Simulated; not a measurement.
## GaAs, alloy series

The reference is GaAs in the zinc blende structure (space group F-43m, No. 216; a = 5.659 Å).

The other end (x = 1) is InAs in the zinc blende structure (space group F-43m, No. 216): 28.20 Å³/atom, gap zero.

In replaces a fraction x of Ga; each row is one arrangement (x, atoms in the cell, starting space group or random), fully relaxed.

The values are results of PBEsol (PAW; 420 eV plane waves; scalar-relativistic without spin-orbit coupling), not measurements.

```csv
In fraction x,volume per atom (Å³/atom)
0,22.654
"0.25 (P-4m2, 8 atoms)",?
"0.333 (I-4m2, 6 atoms)",24.427
"0.333 (P3m1, 6 atoms)",24.484
"0.5 (P-4m2, 4 atoms)",25.343
"0.75 (Amm2, 8 atoms)",26.780
1,28.195
```

Fit V(x) = (1 − x) V(0) + x V(1) − b x(1 − x) with the ends held (b = 0 is Vegard's rule) to the rows shown and predict the withheld row.

Least squares on the printed values gives b = 0.23 Å³/atom, against 24.039 Å³/atom from the straight line alone (largest residual 0.036 Å³/atom); this predicts 23.996 Å³/atom, and the run gives 23.979 Å³/atom, 0.017 lower.

These are small ordered cells, not random alloys; other orderings at the same x differ. No phonon test of stability was made. The final runs are not spin-polarised. Gaps under 0.05 eV, about the width of the smearing, are given as zero. The zero or small gap of InGa3As4, InAs, InGa2As3 and InGaAs2 can change with the level of theory.
